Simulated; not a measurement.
# Worked example: self-consistent single point of CdF2 (I4mm, 3 atoms in the cell) in the unnamed code

Level of theory: PBEsol, default PAW files made with PBE (plane waves; the unnamed code).

This input was run:

Unnamed-code input:
```yaml
crystal:
  lattice:
    - [0.00000000, 2.68691500, 2.68691500]
    - [2.68691500, 0.00000000, 2.68691500]
    - [2.68691500, 2.68691500, 0.00000000]
  atoms:
    - { symbol: Cd, position: [0.00930400, 0.00930400, -0.00930400] }
    - { symbol: F, position: [0.25000000, 0.25000000, 0.25000000] }
    - { symbol: F, position: [0.75000000, 0.75000000, 0.75000000] }
basis:
  ecutwfc: 420.0 eV
kpoints:
  mp_grid: { grid: [8, 8, 8] }
hamiltonian:
  xc: pbesol
  pseudopotentials: { kind: paw }
scf:
  occupations: { method: fermi_dirac, width: 0.02 eV }
output:
  forces: true
  eigenvalues: true
  stress: true
```

Output (repeated stretches shortened):

```
WARN dft: RAYON_NUM_THREADS=1 ignored (pool sized by the plan → 1); use --threads N
Pseudopotentials: kind: paw
Pseudopotential: Cd, paw, valence charge 20
Pseudopotential: F, paw, valence charge 7
Crystal: 3 atoms, lattice volume = 38.796 Å³
Basis set: ecut = 420 eV, 749 PW (Γ), exchange–correlation on 54×54×54 points (8 copies of the dense FFT grid, shifted against one another)
Bands: 21, of which v1, the nominal top of the filled ones, is band 17 counted from 1 (16 counted from 0)
Symmetry: 8 space group operations
Space group: I4mm (ITA 107), of the structure as read, at distance tolerance 3.4e-5 Å
k-points: 59 of 512 (time reversal used)
PAW frozen core: Cd, regenerated for the run's functional, and the local potential with it
PAW frozen core: F, regenerated for the run's functional, and the local potential with it
Initial density: superposition of atomic densities (neutral atoms: chi_scale 0, normalization atom), corrected by the library's trained network
Initial wavefunctions: pseudopotential atomic-orbital guess
Eigensolver: davidson
Functional: x = pbesol(κ = 0.804, μ = 0.12345679012345678), c = pbesol(β = 0.046)
SCF iter   1: F=—  HF=-9785.876902 eV  |F-HF|=—  |Δ(HF+E_count)|=         —  Δρ=1.67e-2  dr2=6.98e-2  ethr=1.77e-3  ⟨swp⟩=5.2  Hψ=5211  notcnv=0
all-band conjugate gradients solve this SCF's bands
preconditioner: auto → none
SCF iter   2: F=—  HF=-9785.861358 eV  |F-HF|=—  |Δ(HF+E_count)|=   1.55e-2  Δρ=8.16e-3  dr2=1.47e-2  ethr=2.05e-4  ⟨swp⟩=2.0  Hψ=2714  notcnv=0
SCF iter   3: F=—  HF=-9785.856956 eV  |F-HF|=—  |Δ(HF+E_count)|=   4.40e-3  Δρ=8.53e-4  dr2=1.51e-4  ethr=4.31e-5  ⟨swp⟩=2.0  Hψ=2214  notcnv=0
SCF iter   4: F=—  HF=-9785.856974 eV  |F-HF|=—  |Δ(HF+E_count)|=   1.79e-5  Δρ=3.94e-4  dr2=2.14e-5  ethr=4.43e-7  ⟨swp⟩=2.2  Hψ=1833  notcnv=0
SCF iter   5: F=—  HF=-9785.856990 eV  |F-HF|=—  |Δ(HF+E_count)|=   1.64e-5  Δρ=1.41e-5  dr2=2.71e-8  ethr=6.30e-8  ⟨swp⟩=2.7  Hψ=2177  notcnv=0
SCF iter   6: F=-9785.856990 eV  HF=-9785.856990 eV  |F-HF|=5.38e-9  |Δ(HF+E_count)|=   8.52e-8  Δρ=3.52e-6  dr2=1.43e-9  ethr=7.97e-11  ⟨swp⟩=2.0  Hψ=4212  notcnv=0
SCF 1 converged in 6 iterations: F = -9785.856990 eV  dr2 = 1.43e-9
SCF converged after 6 iterations
Free energy (F): -9785.856990 eV
Harris-Foulkes:  -9785.856990 eV  (|F-HF|=5.38e-9)
Internal energy: -9785.856990 eV  (E = F + TS)
E sigma→0 (E₀):  -9785.856990 eV
Fermi energy:    7.934978 eV
--- Per-component energies (eV) ---
  E_band       = -480.121892
  E_kinetic    = 917.077937
  E_local      = -4218.012901  (includes V_loc(G=0)·N_el)
  E_nonlocal   = 188.035498
  E_hartree    = 1865.699043
  E_xc         = -331.187966
  E_vxc        = -421.871585  (∫ρ·V_xc dr)
  E_paw        = -4404.582560  (= ΣΔE_a)
  E_vpaw       = -676.752683  (= ΣTr[D̂ρ^β])
  E_aug_tail   = 0.004042  (compensation charges beyond the density's cutoff)
  E_ewald      = -3803.316928
  E_core_change = 0.426845  (= ΣΔE_core)
  E_smearing   = -0.000000  (= −TS)
  E_closure    = -0.000000  (closes the sum)
  Σ components = -9785.856990   (vs F -9785.856990, Δ=0.00e0)
--- Forces (eV/Å), atoms counted from 1 ---
  atom   1  Cd    -0.00000000     0.00000000    -0.24974809
  atom   2  F      0.00000000     0.00000000     0.12484203
  atom   3  F     -0.00000000    -0.00000000     0.12484203
  max |Σ_I F_I| component: 6.40e-5 eV/Å
--- Stress (GPa, compression-positive) ---
        0.789622       0.000000       0.000000
        0.000000       0.789622       0.000000
        0.000000       0.000000       0.688665
  P = ⅓ Tr σ = 0.7560 GPa (7.560 kbar)
  The stress holds the Pulay correction. Without it, at fixed plane waves, as pw.x and ABINIT print it: P = 0.0482 GPa
--- Band table (eV; the first three rows and the last of 59) ---
  k-point 0: bands = ["-91.8066", "-52.9439", "-52.9427", "-52.9427", "-14.3260", "-13.1747", "0.7810", "0.7810", "0.7872", "2.0630", "2.0700", "5.4117", "5.4117", "5.4222", "5.9521", "5.9521", "5.9555", "9.3968", "18.9728", "18.9810", "18.9810"]
  k-point 1: bands = ["-91.8065", "-52.9441", "-52.9430", "-52.9427", "-14.2740", "-13.2207", "0.8377", "0.8420", "0.9631", "2.0439", "2.0500", "4.9310", "5.3107", "5.3167", "5.8236", "5.9581", "5.9694", "9.9902", "18.2580", "19.2166", "19.2168"]
  k-point 2: bands = ["-91.8065", "-52.9448", "-52.9434", "-52.9429", "-14.1327", "-13.3452", "0.9814", "0.9837", "1.4238", "2.0282", "2.0320", "4.1783", "5.0261", "5.0271", "5.2879", "5.9891", "5.9944", "11.3125", "17.0873", "19.8268", "19.8269"]
  k-point 58: bands = ["-91.8064", "-52.9466", "-52.9437", "-52.9437", "-13.8341", "-13.5609", "0.9716", "1.7823", "1.7823", "2.1919", "2.3630", "3.3201", "3.3876", "3.3876", "5.8999", "6.3400", "6.3400", "14.3984", "15.9677", "18.1547", "20.6148"]
```

The run converged in 6 iterations.

The starting cell has typed, rounded lattice constants, without a prior relaxation at this level. Its lattice was rescaled by up to half a per cent. One atom was moved a little off its site on purpose. The unnamed code's pressure includes its estimate of the finite-basis (Pulay) stress. Without the estimate this run gives 0.05 GPa.
